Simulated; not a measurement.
Base system: PbO$_{2}$ in the rutile structure (space group P4_2/mnm, No. 136; a = 4.9983 Å, c = 3.4115 Å).

All numbers come from plane-wave PAW DFT at the PBEsol level (unnamed code 420 eV), scalar-relativistic without spin-orbit coupling.

For the base:

The volume per atom is 14.20 Å³ and the c/a ratio comes out as 0.683.

Modification: cell and atoms relaxed at a pressure of 0.7 GPa.

Task: What happens to the volume per atom and c/a ratio?

Result: The volume per atom decreases by 0.078 Å³ (14.20 Å³ → 14.13 Å³); the c/a ratio stays essentially unchanged (0.683 against 0.684).

Load acts through the strain it causes; cell and atoms are relaxed under it. Whether these cells are dynamically stable was not tested. The final runs are not spin-polarised.
